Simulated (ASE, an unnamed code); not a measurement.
A thermal frame of CoSi2 (fluorite type), cell Co32Si64, begun in the crystal structure [in the CHGNet run: it stayed crystalline; mean temperature 1226 K (target 1200 K); density 4.73 g/cm³, volume +5 % from the start crystal's], from MD with the machine-learned potential CHGNet 0.3.0 in ASE at 1200 K. All values below come from PBE (plane waves, PAW; the unnamed code).

plane-wave cutoff: 420 eV
k-points: one point, (1/4, 1/4, 1/4)
Fermi-Dirac width: 0.103 eV
spin: not polarised; no spin-orbit coupling

A check of the k-sampling: on the last frame of the same run a denser mesh moved the PBE forces by 0.035 eV/Å rms, the static pressure by -0.01 GPa and the free energy by 2 meV/atom. CHGNet's forces on these frames are only 0.67 times the DFT ones, so the atoms are displaced more than DFT's own dynamics would at this temperature.

```
CELL_PARAMETERS angstrom
     10.89397     0.00000     0.00000
      0.00000    10.89397     0.00000
      0.00000     0.00000    10.89397
ATOMIC_POSITIONS crystal
  Co 0.00482 0.98843 0.00482
  Si 0.13816 0.38693 0.38472
  Si 0.11927 0.12599 0.40377
  Co 0.00137 0.26983 0.24307
  Si 0.12473 0.13779 0.14653
  Si 0.10974 0.36645 0.12530
  Co 0.24981 0.99327 0.28100
  Si 0.40155 0.37625 0.16108
  Si 0.34145 0.14569 0.12380
  Co 0.22802 0.23601 0.99295
  Si 0.38110 0.11453 0.38946
  Si 0.38509 0.36329 0.38871
  Co 0.02020 0.98786 0.51277
  Si 0.16057 0.38686 0.86475
  Si 0.13630 0.10529 0.88252
  Co 0.01121 0.24109 0.79358
  Si 0.12817 0.10536 0.63654
  Si 0.15118 0.37667 0.65497
  Co 0.26862 0.00296 0.75265
  Si 0.36864 0.38204 0.61056
  Si 0.37571 0.12146 0.62683
  Co 0.23160 0.24010 0.52735
  Si 0.38467 0.13641 0.89340
  Si 0.39651 0.36592 0.93437
  Co 0.04063 0.48965 0.98071
  Si 0.13700 0.86322 0.39177
  Si 0.16485 0.60532 0.39112
  Co 0.01002 0.72735 0.22964
  Si 0.13236 0.63106 0.09985
  Si 0.14239 0.88726 0.13140
  Co 0.25300 0.47157 0.25411
  Si 0.39534 0.88521 0.16212
  Si 0.35580 0.63164 0.16077
  Co 0.29886 0.76083 0.02977
  Si 0.38855 0.62691 0.36850
  Si 0.42069 0.87997 0.38400
  Co 0.02396 0.49287 0.53277
  Si 0.15758 0.88904 0.89638
  Si 0.15726 0.64871 0.89860
  Co 0.01908 0.76299 0.77212
  Si 0.16115 0.63562 0.64959
  Si 0.13437 0.88739 0.63828
  Co 0.29705 0.51234 0.74521
  Si 0.38497 0.86721 0.61364
  Si 0.39995 0.61901 0.62412
  Co 0.28161 0.74729 0.48956
  Si 0.39813 0.64500 0.88128
  Si 0.38724 0.87836 0.87505
  Co 0.51616 0.02984 0.02103
  Si 0.65132 0.34290 0.39361
  Si 0.59541 0.11668 0.39645
  Co 0.50294 0.20536 0.25515
  Si 0.64442 0.11033 0.14951
  Si 0.61008 0.34699 0.17204
  Co 0.76587 0.00168 0.30746
  Si 0.84864 0.38833 0.14678
  Si 0.87533 0.11640 0.14366
  Co 0.75912 0.24392 0.03004
  Si 0.90689 0.12844 0.39381
  Si 0.89219 0.37065 0.38023
  Co 0.52295 0.99688 0.53328
  Si 0.61539 0.40416 0.91766
  Si 0.62385 0.15102 0.88576
  Co 0.51718 0.29574 0.74067
  Si 0.61628 0.14744 0.64731
  Si 0.64627 0.36234 0.62369
  Co 0.74683 0.01731 0.76735
  Si 0.91294 0.35698 0.63767
  Si 0.90525 0.14781 0.67094
  Co 0.78575 0.25791 0.52941
  Si 0.88476 0.11451 0.90597
  Si 0.90994 0.38300 0.90753
  Co 0.49081 0.52017 0.04115
  Si 0.63927 0.89656 0.41772
  Si 0.62997 0.62875 0.38776
  Co 0.54982 0.74436 0.26799
  Si 0.62559 0.63999 0.12629
  Si 0.68879 0.85720 0.16023
  Co 0.71232 0.50962 0.25513
  Si 0.88824 0.85194 0.12932
  Si 0.86395 0.62117 0.12590
  Co 0.76949 0.73868 0.01377
  Si 0.93770 0.61305 0.38022
  Si 0.90929 0.85817 0.36244
  Co 0.51131 0.46715 0.48794
  Si 0.63456 0.89961 0.90740
  Si 0.62494 0.61671 0.85857
  Co 0.52433 0.75588 0.75201
  Si 0.66239 0.59717 0.59960
  Si 0.65417 0.85821 0.62917
  Co 0.76261 0.47497 0.77978
  Si 0.87950 0.89353 0.61446
  Si 0.88881 0.59461 0.64470
  Co 0.76754 0.73977 0.52745
  Si 0.90125 0.61795 0.86670
  Si 0.88691 0.85336 0.90170
```

Task: Give the forces on atoms 2, 3, 6, 10, 14, 18, 19, 25, 29, 33, 35, 45, 53, 62, 65, 93 (eV/Å), the static pressure (no kinetic part).

Result: 
| atom | Fx Fy Fz |
|---|---|
| Si2 | -0.984 -2.525 1.013 |
| Si3 | 1.592 0.376 -1.803 |
| Si6 | 2.022 1.573 -0.806 |
| Co10 | 0.651 1.740 0.099 |
| Si14 | 0.703 -0.021 0.632 |
| Si18 | -1.003 0.015 -0.832 |
| Co19 | 0.337 -0.693 0.887 |
| Co25 | 0.394 3.223 1.808 |
| Si29 | 0.640 -0.426 2.924 |
| Si33 | 1.684 -0.662 -0.373 |
| Si35 | 1.441 -0.692 1.335 |
| Si45 | 1.541 1.604 -1.240 |
| Si53 | 1.279 -0.555 0.262 |
| Si62 | 1.312 -1.798 -0.243 |
| Si65 | 1.290 -1.423 0.103 |
| Si93 | 0.033 1.508 -0.005 |
- static pressure (no kinetic part) = 2.60 GPa
